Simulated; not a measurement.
Starting structure for the (32-50) surface of hcp Zn in its 1x1 cell, outermost plane spacing 0.17 Å in the ideal cut.

```yaml
crystal:
  lattice:
    - [5.07524, 0.00000, 0.00000]
    - [0.00000, 11.50088, 0.00000]
    - [0.00000, 0.00000, 27.00000]
  atoms:
    - { symbol: Zn, position: [0.25000, 0.13158, 0.30261] }
    - { symbol: Zn, position: [0.75000, 0.26316, 0.30908] }
    - { symbol: Zn, position: [0.25000, 0.52632, 0.32203] }
    - { symbol: Zn, position: [0.75000, 0.65789, 0.32850] }
    - { symbol: Zn, position: [0.25000, 0.92105, 0.34144] }
    - { symbol: Zn, position: [0.75000, 0.05263, 0.34791] }
    - { symbol: Zn, position: [0.25000, 0.31579, 0.36086] }
    - { symbol: Zn, position: [0.75000, 0.44737, 0.36733] }
    - { symbol: Zn, position: [0.25000, 0.71053, 0.38027] }
    - { symbol: Zn, position: [0.75000, 0.84211, 0.38674] }
    - { symbol: Zn, position: [0.25000, 0.10526, 0.39969] }
    - { symbol: Zn, position: [0.75000, 0.23684, 0.40616] }
    - { symbol: Zn, position: [0.25000, 0.50000, 0.41910] }
    - { symbol: Zn, position: [0.75000, 0.63158, 0.42557] }
    - { symbol: Zn, position: [0.25000, 0.89474, 0.43852] }
    - { symbol: Zn, position: [0.75000, 0.02632, 0.44499] }
    - { symbol: Zn, position: [0.25000, 0.28947, 0.45793] }
    - { symbol: Zn, position: [0.75000, 0.42105, 0.46441] }
    - { symbol: Zn, position: [0.25000, 0.68421, 0.47735] }
    - { symbol: Zn, position: [0.75000, 0.81579, 0.48382] }
    - { symbol: Zn, position: [0.25000, 0.07895, 0.49676] }
    - { symbol: Zn, position: [0.75000, 0.21053, 0.50324] }
    - { symbol: Zn, position: [0.25000, 0.47368, 0.51618] }
    - { symbol: Zn, position: [0.75000, 0.60526, 0.52265] }
    - { symbol: Zn, position: [0.25000, 0.86842, 0.53559] }
    - { symbol: Zn, position: [0.75000, 0.00000, 0.54207] }
    - { symbol: Zn, position: [0.25000, 0.26316, 0.55501] }
    - { symbol: Zn, position: [0.75000, 0.39474, 0.56148] }
    - { symbol: Zn, position: [0.25000, 0.65789, 0.57443] }
    - { symbol: Zn, position: [0.75000, 0.78947, 0.58090] }
    - { symbol: Zn, position: [0.25000, 0.05263, 0.59384] }
    - { symbol: Zn, position: [0.75000, 0.18421, 0.60031] }
    - { symbol: Zn, position: [0.25000, 0.44737, 0.61326] }
    - { symbol: Zn, position: [0.75000, 0.57895, 0.61973] }
    - { symbol: Zn, position: [0.25000, 0.84211, 0.63267] }
    - { symbol: Zn, position: [0.75000, 0.97368, 0.63914] }
    - { symbol: Zn, position: [0.25000, 0.23684, 0.65209] }
    - { symbol: Zn, position: [0.75000, 0.36842, 0.65856] }
    - { symbol: Zn, position: [0.25000, 0.63158, 0.67150] }
    - { symbol: Zn, position: [0.75000, 0.76316, 0.67797] }
    - { symbol: Zn, position: [0.25000, 0.02632, 0.69092] }
    - { symbol: Zn, position: [0.75000, 0.15789, 0.69739] }
```

All values below come from PBE (plane waves to 420 eV, PAW).

Set-up: 42 atoms, 10.7 Å thick at the start; mesh 8x4x1; 0.1 eV smearing; dipole correction on; all atoms relaxed; start symmetry kept, larger cells not searched; no spin, no spin-orbit, no U.

Question: Which atoms move most when this structure relaxes, how far, and what energy is gained?

Answer: the energy falls by 1.02 eV. Moves over a fifth of the largest (Å, atoms counted from 1):

```csv
atom,Δx,Δy,Δz
Zn6,0.00,-0.41,-0.56
Zn37,0.00,0.41,0.56
Zn10,0.00,-0.21,-0.36
Zn33,0.00,0.21,0.36
Zn2,0.00,-0.37,0.00
Zn41,0.00,0.37,0.00
Zn16,0.00,-0.16,-0.32
Zn27,0.00,0.16,0.32
Zn4,0.00,-0.32,-0.11
Zn39,0.00,0.32,0.11
Zn8,0.00,-0.23,-0.23
Zn35,0.00,0.23,0.23
Zn11,0.00,0.09,0.17
Zn32,0.00,-0.09,-0.17
Zn20,0.00,-0.08,-0.16
Zn23,0.00,0.08,0.16
Zn17,0.00,0.10,0.12
Zn21,0.00,0.11,0.12
Zn22,0.00,-0.11,-0.12
Zn26,0.00,-0.10,-0.12
Zn12,0.00,-0.14,-0.04
Zn31,0.00,0.14,0.04
```

Path of the relaxation:

```json
[
 {"step": "1", "E − E_final (eV)": "1.022", "largest force component (eV/Å)": "0.447"},
 {"step": "2", "E − E_final (eV)": "0.362", "largest force component (eV/Å)": "0.268"},
 {"step": "3", "E − E_final (eV)": "0.083", "largest force component (eV/Å)": "0.132"},
 {"step": "4", "E − E_final (eV)": "0.019", "largest force component (eV/Å)": "0.064"},
 {"step": "5", "E − E_final (eV)": "0.006", "largest force component (eV/Å)": "0.065"},
 {"step": "6", "E − E_final (eV)": "0.000", "largest force component (eV/Å)": "0.025"},
 {"step": "8", "E − E_final (eV)": "0.000", "largest force component (eV/Å)": "0.005"}
]
```
